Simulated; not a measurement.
# By hand: energy change on adding H + NH2 to slab B from NH3 (gas)

We look at the energy change on adding H + NH2 to slab B from NH3 (gas). Reaction: cell B + NH3 (gas) → cell A. Negative: the products are lower in energy.

A: a slab of TiSi2 (Fddd) cut along (001), 28 atoms, oblique cell of 9.57 × 4.78 Å (39.8 Å²), symmetry P1 within 0.02 Å, 8.7 Å thick under 16 Å of vacuum, in-plane vectors held at the crystal's; planes from bottom to top: Ti2Si4 × 4 | H3N, its two faces unlike (dipole correction applied); added, foreign or displaced atoms, above the top plane: NH2 bound through N to 1 Si at 1.90 Å and 1 Ti at 2.24 Å; H bound to 1 Si at 1.54 Å; against B it holds H + NH2 more, on a cell with six atoms a plane. Spin state of A with PBE: run without spin.

B: a slab of TiSi2 (Fddd) cut along (001), 24 atoms, oblique cell of 9.57 × 4.78 Å (39.8 Å²), symmetry P2/c within 0.02 Å, 6.4 Å thick under 16 Å of vacuum, in-plane vectors held at the crystal's; planes from bottom to top: Ti2Si4 × 4; all atoms within 0.5 Å of the crystal's sites, so no reconstruction; spin state with PBE: run without spin.

The program with PAW potentials; structures come from PBE relaxations, nuclei static, no net charge. The program runs with its default PAW set. Other levels take these structures. The lattices are those relaxed with PBE, so at other levels the solids can be strained, which adds to the spread. Larger cells are relaxed from a start prepared with the learned potential CHGNet till forces fall under 0.03 eV/Å, which some starts already meet. A dispersion term (D3(BJ), or D4 for r2SCAN) was computed beside these levels and is taken off wherever the name lacks it.

Total energies of the cells in eV, at zero smearing width. They compare only within one column; the weights balance every element.

```
cell                             atoms  weight        r2SCAN          RPBE
-------------------------------  -----  ------  ------------  ------------
A: TiSi2(001) slab with H + NH2     28      +1  -30697.33257  -30693.71055
B: TiSi2(001) slab                  24      −1  -30262.52063  -30258.42141
NH3 (gas)                            4      −1    -433.64965    -434.67353
```

r2SCAN: (-30697.33257) − (-30262.52063) − (-433.64965) = -1.162 eV.

RPBE: (-30693.71055) − (-30258.42141) − (-434.67353) = -0.616 eV.

What follows from the r2SCAN value: Per mole of the reaction as written, -1.162 eV × 96.485 = -112.1 kJ.
